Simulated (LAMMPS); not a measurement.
LAMMPS 22 Jul 2025, classical MD, AIREBO (CH.airebo): C, 512 atoms.

| Property | Value |
|---|---|
| task | MD, nve |
| potential | AIREBO, CH.airebo |
| copies of the repeat unit | 4×4×4 |
| shape (slab and sphere leave vacuum in the box) | bulk |
| neighbor skin | 2 Å |
| neigh_modify | every 1 delay 0 check yes |
| newton | on (default) |
| atom_modify sort (bins of 2 Å where set) | 1000 (default) |
| comm_style | brick (default) |
| box | 14.3 × 14.3 × 14.3 Å |
| start | generated diamond lattice, warmed in an untimed run |

All runs start from one configuration, warmed at this fixed volume for 300 steps under a thermostat at 300 K. The run at the shortest step has a mean temperature of 299 K and a mean pressure of -1.0 GPa.

Each run covers about 0.40 ps at constant energy (mean temperature 299 K at the shortest step); σ is the standard deviation over the printed steps. One run each, on a shared machine, so no times are given.

Steps tried: 0.5 fs, 1 fs, 2 fs, 2.5 fs, 4 fs, 5 fs, 8 fs, 10 fs, 16 fs, 20 fs, 32 fs.

Q: Up to which step does the ratio σ(E total)/σ(E kinetic) stay under 1 %, and what happens beyond?

A: 0.5 fs. The run fails or blows up at 8 fs, 10 fs, 16 fs, 20 fs, 32 fs.

```
time step  σ(E total)/σ(E kinetic)  last minus first total energy (meV/atom)  mean temperature (K)
---------  -----------------------  ----------------------------------------  --------------------
0.5 fs                      0.0032                                   +0.0050                   299
1 fs                         0.013                                    +0.018                   298
2 fs                         0.052                                     +0.16                   292
2.5 fs                       0.091                                     +0.47                   288
4 fs                          0.32                                      +2.4                   271
5 fs                          0.84                                      +6.5                   261
8 fs             stops: Lost atoms                                         —                     —
10 fs            stops: Lost atoms                                         —                     —
16 fs            stops: Lost atoms                                         —                     —
20 fs            stops: Lost atoms                                         —                     —
32 fs            stops: Lost atoms                                         —                     —
```

The bar is a choice.
